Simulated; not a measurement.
Consider this model of molten Mo30N15. The frame is taken from the liquid, at a set temperature of 3300 K (mean kinetic temperature of the stretch 3336 K), run with the CHGNet potential and a short-range wall. N atoms were pushed apart under 1.9 Å during the dynamics, to hinder bonds among them. The volume is set by the preparation, not predicted. It is a model cell: composition and starting density were chosen by hand, and all elements were melted together. Formal charges leave 135 electrons over. Levels lie close to the Fermi energy in this frame, and no moments were tried. The stretch lasted under a few ps.

```xyz
45
Lattice="8.4425 0.0000 0.0000 0.0000 8.4425 0.0000 0.0000 0.0000 8.4425" Properties=species:S:1:pos:R:3 pbc="T T T"
Mo     3.9045     0.0911     7.8596
Mo     1.3276     1.1553     6.0820
Mo     6.8587     5.7937     3.1585
Mo     0.2086     4.3330     0.5085
Mo     0.8443     3.7596     5.8237
Mo     7.9905     2.9254     3.0433
Mo     6.1305     2.3338     6.4877
Mo     3.1072     3.4565     6.1136
Mo     6.0884     3.7042     1.0353
Mo     6.1897     0.4121     0.0152
Mo     5.2360     4.5087     7.5241
Mo     4.4200     1.3116     2.5977
Mo     7.2011     0.9357     2.4215
Mo     4.1989     1.3693     5.7960
Mo     7.7703     5.6851     6.1241
Mo     1.6567     0.4933     1.4401
Mo     2.2046     2.6642     3.4190
Mo     5.4649     7.2537     5.8671
Mo     4.9417     6.7976     1.0834
Mo     5.0994     3.9952     3.5791
Mo     0.2292     1.8988     0.1626
Mo     1.6256     6.3779     2.6857
Mo     3.2504     2.8828     1.1208
Mo     0.3970     7.7124     4.3373
Mo     8.1645     7.7627     7.3238
Mo     2.7013     6.5504     5.6704
Mo     3.4755     5.0561     2.4781
Mo     3.7905     7.2920     3.7114
Mo     2.1852     6.1402     8.3072
Mo     8.0676     7.2847     1.6237
N      0.6934     5.1566     7.3037
N      7.2743     3.0817     7.8972
N      1.7594     8.2718     7.7874
N      7.1505     6.8680     4.7082
N      6.6330     5.8757     0.0326
N      4.4226     1.5305     0.6455
N      5.8596     8.2292     2.1447
N      4.3338     6.5015     7.4467
N      0.2122     4.8459     2.5357
N      2.4538     0.2565     4.7905
N      1.9439     5.0230     4.6382
N      3.2412     7.3384     1.7073
N      1.3867     2.5494     1.7404
N      6.4851     0.4064     6.0812
N      6.0847     4.3536     5.5295
```

All values below come from PBE, scalar-relativistic without spin-orbit coupling (plane waves to 420 eV, PAW). Sampling: one k-point at (1/4, 1/4, 1/4); Fermi-Dirac width 0.1 eV; no spin polarisation, though the count of electrons is odd. One k-point is coarse where levels lie close to the Fermi energy, as here: forces can move by some tenths of an eV/Å on a denser mesh.

Q: What static pressure (without the ions' kinetic part) does the frame have on this sampling and cutoff?

A: 13.07 GPa

Q: Give the DFT forces beside those of the CHGNet potential, and the mean absolute difference of the components.

A: 
```tsv
atom	Fx	Fy	Fz	Fx CHGNet	Fy CHGNet	Fz CHGNet
Mo1	-5.12	-0.79	-0.32	-4.62	-1.03	-1.06
Mo2	0.73	-0.08	-0.25	0.78	-0.93	0.61
Mo3	0.89	-1.60	-0.19	-0.19	-1.77	-0.36
Mo4	-0.84	0.37	2.29	-0.57	1.22	2.42
Mo5	-0.18	-1.83	-0.85	-1.47	-1.29	-0.96
Mo6	1.48	3.56	1.06	1.78	4.16	1.27
Mo7	3.53	1.79	-3.05	3.28	2.53	-1.90
Mo8	0.99	1.61	0.59	1.78	2.05	0.01
Mo9	-0.14	-1.62	2.52	0.40	-1.23	2.45
Mo10	3.09	1.17	-0.38	0.50	1.91	0.45
Mo11	-1.04	4.03	-1.94	-0.82	3.97	-2.93
Mo12	0.90	-0.39	1.30	1.66	-0.49	1.45
Mo13	3.88	2.50	1.81	2.61	1.70	1.79
Mo14	-2.16	-2.51	-4.05	-2.36	-2.74	-4.54
Mo15	-4.97	-1.66	-1.18	-4.30	-1.34	-0.33
Mo16	2.59	-1.96	1.50	2.18	-2.35	1.36
Mo17	1.99	-0.47	4.77	1.27	-0.24	4.82
Mo18	-0.07	-0.81	0.15	0.33	-0.89	0.06
Mo19	4.01	-3.44	-0.41	3.86	-2.96	-1.29
Mo20	1.29	-3.31	3.47	2.15	-3.28	4.16
Mo21	-0.68	-0.50	-1.57	-0.42	-0.59	-1.40
Mo22	-3.36	-1.55	1.48	-2.99	-1.07	0.93
Mo23	-2.09	3.43	-3.60	-1.17	4.03	-3.22
Mo24	1.02	2.91	0.56	1.38	2.46	0.67
Mo25	1.70	1.40	0.60	1.50	1.29	-0.33
Mo26	-1.05	-1.18	0.40	-1.19	-0.06	1.34
Mo27	0.91	-1.74	-1.25	1.41	-0.90	-1.69
Mo28	2.21	3.61	1.16	1.76	3.04	0.46
Mo29	1.06	1.46	0.08	0.81	0.97	0.13
Mo30	-2.08	-1.26	-4.14	-1.74	-1.13	-3.67
N31	2.53	1.42	0.55	2.88	0.33	0.53
N32	-0.70	2.19	0.61	-0.73	1.75	0.35
N33	-0.73	0.28	0.34	-0.50	-0.06	0.03
N34	-1.67	0.46	-0.44	-1.35	1.15	-0.11
N35	1.36	-0.87	0.43	1.09	-1.30	0.21
N36	2.04	-1.22	-0.77	3.00	-1.70	-1.21
N37	-3.55	-2.88	-0.42	-3.27	-2.95	-0.59
N38	-1.79	-0.13	-0.40	-1.87	-0.59	-0.18
N39	-1.42	0.20	-0.53	-1.03	0.42	-0.54
N40	0.04	-1.05	-0.37	0.29	-1.74	-0.26
N41	0.94	-0.93	0.05	0.88	-0.62	0.00
N42	-2.93	0.54	-0.42	-3.78	0.15	0.20
N43	-2.52	0.34	-1.81	-3.34	0.06	-1.64
N44	0.02	0.58	2.21	0.41	0.39	1.46
N45	-0.10	-0.06	0.40	-0.29	-0.33	1.02
```
(forces in eV/Å)
Mean absolute difference 0.447 eV/Å against an r.m.s. DFT component of 1.93 eV/Å.
